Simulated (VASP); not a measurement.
**InSb: energy against strain**

InSb (zinc blende, F-43m, 33.567 Å³/atom and stress up to 0.07 GPa in the relaxed cell, cube axes along x, y and z) under an equal strain ε along x and y, with z held. LDA in VASP (plane waves, PAW), 480 eV, 8×8×8 Γ-centred mesh, Methfessel-Paxton smearing 0.10 eV; ions are relaxed, or left where forces stay under 0.02 eV/Å, within the symmetry of each cell.

Here s stands for strain and y for E less E0.

| strain (%) | E less E0 (meV/atom) |
|---|---|
| -3.00 | ? |
| -1.50 | 5.66 |
| -1.00 | 2.62 |
| -0.50 | 0.75 |
| 0.00 | 0.00 |
| 0.50 | 0.34 |
| 1.00 | 1.71 |
| 1.50 | 4.09 |

Task: Using a parabola, estimate the missing y at s = -3.00 from the other rows, showing the fit.

Result: Least squares gives y = 0.001 - 0.4957·s + 2.1657·s². Residuals (row less fit): 0.043, -0.042, -0.040, -0.001, 0.045, 0.039, -0.040; standard error 0.051 (degrees of freedom: 4). Twice the quadratic coefficient over the volume, 2 × 2.1657 meV × 10⁴ × 0.1602 / 33.567 Å³, is the elastic constants 2(C11 + C12) = 207 ± 2 GPa (± standard error of the fit, which holds the terms cut off). At the withheld row, y = 0.001 - 0.4957 × (-3.0) + 2.1657 × (-3.0)² = 20.979 meV/atom. The calculation gives 22.29 meV/atom, 1.311 meV/atom above the prediction (5.9 % of the range of y in the table). The row lies outside the fitted rows, so this is an extrapolation. From the scatter of the fitted rows alone, a prediction at this place has a standard error of 0.195 meV/atom, so the miss is 6.7 times that.

A polynomial of degree 3 through the 12 other runs of the series gives 22.27 there, so most of the miss is curvature that the fit leaves out. This level leaves no gap over 0.05 eV at strain -3.00, -1.50, -1.00, -0.50, 0.00, 0.50, 1.00 %. Spin-orbit coupling is left out, which can shift these values for the heavy elements here. Rows are the converged runs of the series near zero and its far end; series whose fitted rows scatter by over a few per cent of the range, as at a crossing or softening among them, aren't shown in this form, nor equations of state whose B0' disagrees with the runs' pressures. Most that stay on the fit to the last digits aren't either.
